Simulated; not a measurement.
**K2S, response to strain**

Start from K$_{2}$S in the anti-fluorite structure (space group Fm-3m, No. 225; a = 7.336 Å). Axes: x, y, z lie along the cube axes.

Strains are applied to the cell and any free atomic positions relax; under biaxial strain the out-of-plane vector relaxes too.

All numbers come from PBEsol, PAW, 420 eV (no spin-orbit coupling).

| variant | ratio −ε⊥/ε∥ | band gap | gap character |
|---|---|---|---|
| base | – | 2.35 eV | – |
| biaxial strain −2.50 %, plane normal [001], relaxed out of plane | 0.70 | 2.39 eV | indirect, M → Γ |
| biaxial strain −2.00 %, plane normal [001], relaxed out of plane | 0.70 | 2.38 eV | indirect, M → Γ |
| biaxial strain −1.50 %, plane normal [001], relaxed out of plane | 0.69 | 2.37 eV | indirect, M → Γ |
| biaxial strain −1.00 %, plane normal [001], relaxed out of plane | 0.69 | 2.36 eV | indirect, M → Γ |
| biaxial strain −0.50 %, plane normal [001], relaxed out of plane | – | 2.36 eV | indirect, M → Γ |
| biaxial strain +1.00 %, plane normal [001], relaxed out of plane | 0.63 | 2.30 eV | indirect, X → Γ |
| biaxial strain +1.50 %, plane normal [001], relaxed out of plane | 0.63 | 2.28 eV | indirect, X → Γ |
| biaxial strain +2.00 %, plane normal [001], relaxed out of plane | 0.63 | 2.26 eV | indirect, X → Γ |
| biaxial strain +2.50 %, plane normal [001], relaxed out of plane | 0.62 | 2.24 eV | indirect, X → Γ |

Stability against distortions was not tested. k-point labels follow each cell's own Brillouin zone.
